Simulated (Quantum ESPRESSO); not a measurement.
## Input and output of a self-consistent single point for ScF3 (P6/mmm, 12 atoms in the cell) (Quantum ESPRESSO)

Computed with LDA (PW92), PseudoDojo standard norm-conserving (LDA) pseudopotentials (plane waves; Quantum ESPRESSO).

Input:

```fortran
&CONTROL
 calculation = 'scf'
 prefix = 'ScF3'
 outdir = './tmp/'
 pseudo_dir = './'
 tprnfor = .true.
 tstress = .true.
/
&SYSTEM
 ibrav = 0
 nat = 12
 ntyp = 2
 ecutwfc = 85
 occupations = 'smearing'
 smearing = 'cold'
 degauss = 0.0073499
/
&ELECTRONS
 conv_thr = 1.0e-11
 mixing_beta = 0.5
/
ATOMIC_SPECIES
F     18.9984  F.upf
Sc    44.9559  Sc.upf
CELL_PARAMETERS {angstrom}
   7.816320182     0.000000000     0.000000000
  -3.908160091     6.769131842     0.000000000
   0.000000000     0.000000000     4.011470000
ATOMIC_POSITIONS {crystal}
F     0.212750000    0.425500000    0.000000000
F     0.787250000    0.212750000    0.000000000
F     0.574500000    0.787250000    0.000000000
F     0.787250000    0.574500000    0.000000000
F     0.212750000    0.787250000    0.000000000
F     0.425500000    0.212750000    0.000000000
F     0.500000000    0.000000000    0.500000000
F     0.500000000    0.500000000    0.500000000
F     0.000000000    0.500000000    0.500000000
Sc    0.500000000    0.000000000    0.000000000
Sc    0.500000000    0.500000000    0.000000000
Sc    0.000000000    0.500000000    0.000000000
K_POINTS {automatic}
3 3 4  0 0 0
```

Output, abridged:

```
     Message from routine setup:
     using ibrav=0 with symmetry is DISCOURAGED, use correct ibrav instead
     G-vector sticks info
     --------------------
     sticks:   dense  smooth     PW     G-vecs:    dense   smooth      PW
     Sum        5125    5125   1417               151653   151653   22223

     bravais-lattice index     =            0
     lattice parameter (alat)  =      14.7707  a.u.
     unit-cell volume          =    1432.3049 (a.u.)^3
     number of atoms/cell      =           12
     number of atomic types    =            2
     number of electrons       =        96.00
     number of Kohn-Sham states=           58
     kinetic-energy cutoff     =      85.0000  Ry
     charge density cutoff     =     340.0000  Ry
     scf convergence threshold =      1.0E-11
     mixing beta               =       0.5000
     number of iterations used =            8  plain     mixing
     Exchange-correlation= SLA  PW   NOGX NOGC
                           (   1   4   0   0   0   0   0)

     crystal axes: (cart. coord. in units of alat)
               a(1) = (   1.000000   0.000000   0.000000 )
               a(2) = (  -0.500000   0.866025   0.000000 )
               a(3) = (   0.000000   0.000000   0.513217 )

     reciprocal axes: (cart. coord. in units 2 pi/alat)
               b(1) = (  1.000000  0.577350 -0.000000 )
               b(2) = (  0.000000  1.154701  0.000000 )
               b(3) = (  0.000000 -0.000000  1.948493 )

     ./F.upf
     Pseudo is Norm-conserving + core correction, Zval =  7.0
     Using radial grid of  824 points,  5 beta functions with:

     ./Sc.upf
     Pseudo is Norm-conserving + core correction, Zval = 11.0
     Using radial grid of 1622 points,  6 beta functions with:

     atomic species   valence    mass     pseudopotential
     F                 7.00    18.99840     F ( 1.00)
     Sc               11.00    44.95590     Sc( 1.00)

     24 Sym. Ops., with inversion, found

   Cartesian axes

     site n.     atom                  positions (alat units)
         1        F      tau(   1) = (   0.0000000   0.3684938   0.0000000  )
         2        F      tau(   2) = (   0.6808750   0.1842469   0.0000000  )
         3        F      tau(   3) = (   0.1808750   0.6817785   0.0000000  )
         4        F      tau(   4) = (   0.5000000   0.4975316   0.0000000  )
         5        F      tau(   5) = (  -0.1808750   0.6817785   0.0000000  )
         6        F      tau(   6) = (   0.3191250   0.1842469   0.0000000  )
         7        F      tau(   7) = (   0.5000000   0.0000000   0.2566086  )
         8        F      tau(   8) = (   0.2500000   0.4330127   0.2566086  )
         9        F      tau(   9) = (  -0.2500000   0.4330127   0.2566086  )
        10        Sc     tau(  10) = (   0.5000000   0.0000000   0.0000000  )
        11        Sc     tau(  11) = (   0.2500000   0.4330127   0.0000000  )
        12        Sc     tau(  12) = (  -0.2500000   0.4330127   0.0000000  )

     number of k points=     9  Marzari-Vanderbilt smearing, width (Ry)=  0.0073
                       cart. coord. in units 2pi/alat
        k(    1) = (   0.0000000   0.0000000   0.0000000), wk =   0.0555556
        k(    2) = (   0.0000000   0.0000000   0.4871232), wk =   0.1111111
        k(    3) = (   0.0000000   0.0000000  -0.9742464), wk =   0.0555556
        k(    4) = (   0.0000000   0.3849002   0.0000000), wk =   0.3333333
        k(    5) = (   0.0000000   0.3849002   0.4871232), wk =   0.6666667
        k(    6) = (   0.0000000   0.3849002  -0.9742464), wk =   0.3333333
        k(    7) = (   0.3333333   0.5773503   0.0000000), wk =   0.1111111
        k(    8) = (   0.3333333   0.5773503   0.4871232), wk =   0.2222222
        k(    9) = (   0.3333333   0.5773503  -0.9742464), wk =   0.1111111

     Dense  grid:   151653 G-vectors     FFT dimensions: (  90,  90,  45)

     Initial potential from superposition of free atoms

     starting charge      95.9931, renormalised to      96.0000

     Self-consistent Calculation

     iteration #  1     ecut=    85.00 Ry     beta= 0.50
     Davidson diagonalization with overlap
     ethr =  1.00E-02,  avg # of iterations =  2.1

     total energy              =    -733.87160453 Ry
     estimated scf accuracy    <       1.82303001 Ry

     iteration #  2     ecut=    85.00 Ry     beta= 0.50
     Davidson diagonalization with overlap
     ethr =  1.90E-03,  avg # of iterations =  4.0

     total energy              =    -734.42461965 Ry
     estimated scf accuracy    <       0.50096901 Ry

     iteration #  3     ecut=    85.00 Ry     beta= 0.50
     Davidson diagonalization with overlap
     ethr =  5.22E-04,  avg # of iterations =  2.7

     total energy              =    -734.51421713 Ry
     estimated scf accuracy    <       0.01670256 Ry

   [... 9 blocks of this kind left out ...]

     iteration # 13     ecut=    85.00 Ry     beta= 0.50
     Davidson diagonalization with overlap
     ethr =  6.58E-13,  avg # of iterations =  5.0

     total energy              =    -734.52206949 Ry
     estimated scf accuracy    <          2.6E-11 Ry

     iteration # 14     ecut=    85.00 Ry     beta= 0.50
     Davidson diagonalization with overlap
     ethr =  1.00E-13,  avg # of iterations =  3.6

     End of self-consistent calculation

          k = 0.0000 0.0000 0.0000 ( 18971 PWs)   bands (ev):

   -46.8607 -46.8519 -46.8519 -26.2561 -26.2048 -26.2048 -25.8320 -25.8243
   -25.8243 -25.8121 -25.7993 -25.7993 -21.0489 -20.9310 -20.9310 -20.7858
   -20.7441 -20.7441 -19.9784 -19.9754 -19.9754  -4.4308  -4.4308  -4.3093
    -3.7624  -3.2212  -3.1346  -3.0256  -3.0256  -2.9581  -2.9224  -2.9224
    -2.5996  -2.5239  -2.5239  -2.4384  -2.4384  -2.2144  -2.1247  -2.1247
    -2.0436  -2.0436  -2.0419  -1.9875  -1.9875  -1.9853  -1.9837  -1.9837
     4.7494   4.8071   4.8071   5.1665   5.1665   5.5103   5.6550   5.6550
     5.9092   6.3386

          k = 0.0000 0.0000 0.4871 ( 18982 PWs)   bands (ev):

   -46.8582 -46.8494 -46.8494 -26.2531 -26.2019 -26.2019 -26.0597 -26.0507
   -26.0507 -25.8098 -25.7971 -25.7971 -20.9315 -20.7732 -20.7732 -20.4471
   -20.4471 -20.4466 -19.9757 -19.9727 -19.9727  -4.4240  -4.4240  -4.3055
    -3.8784  -3.7799  -3.7799  -3.7361  -3.5298  -3.3448  -3.3448  -3.0644
    -2.9553  -2.9553  -2.6109  -2.4194  -2.3127  -2.2924  -2.2924  -2.1391
    -2.1391  -2.1174  -2.1174  -1.9901  -1.9901  -1.7240  -1.7203  -1.7203
     5.1873   5.1873   5.2074   5.2566   5.2566   5.8535   5.9909   5.9909
     6.0137   6.9561

   [... 7 blocks of this kind left out ...]

     the Fermi energy is     1.2998 ev

!    total energy              =    -734.52206949 Ry
     estimated scf accuracy    <          4.1E-12 Ry
     smearing contrib. (-TS)   =       0.00000000 Ry
     internal energy E=F+TS    =    -734.52206949 Ry

     The total energy is F=E-TS. E is the sum of the following terms:
     one-electron contribution =    -611.42034005 Ry
     hartree contribution      =     338.78064332 Ry
     xc contribution           =    -145.32549443 Ry
     ewald contribution        =    -316.55687832 Ry

     convergence has been achieved in  14 iterations

     Forces acting on atoms (cartesian axes, Ry/au):

     atom    1 type  1   force =     0.00000000    0.01064060    0.00000000
     atom    2 type  1   force =    -0.00921503    0.00532030    0.00000000
     atom    3 type  1   force =    -0.00921503   -0.00532030    0.00000000
     atom    4 type  1   force =    -0.00000000   -0.01064060   -0.00000000
     atom    5 type  1   force =     0.00921503   -0.00532030    0.00000000
     atom    6 type  1   force =     0.00921503    0.00532030    0.00000000
     atom    7 type  1   force =     0.00000000    0.00000000    0.00000000
     atom    8 type  1   force =     0.00000000    0.00000000    0.00000000
     atom    9 type  1   force =     0.00000000    0.00000000   -0.00000000
     atom   10 type  2   force =     0.00000000    0.00000000   -0.00000000
     atom   11 type  2   force =     0.00000000    0.00000000    0.00000000
     atom   12 type  2   force =     0.00000000    0.00000000   -0.00000000

     Total force =     0.026064     Total SCF correction =     0.000001

          total   stress  (Ry/bohr**3)                   (kbar)     P=      -35.88
  -0.00026690   0.00000000   0.00000000          -39.26        0.00        0.00
   0.00000000  -0.00026690   0.00000000            0.00      -39.26        0.00
   0.00000000   0.00000000  -0.00019799            0.00        0.00      -29.12

   JOB DONE.
```

The run converged in 14 iterations.

The starting cell comes from a database of published, mostly measured structures (it also holds non-ambient and calculated ones), without a prior relaxation at this level. With a pressure of about -4 GPa the cell is away from its equilibrium volume at this level.

Cost on one core of a shared machine: roughly 9 min.
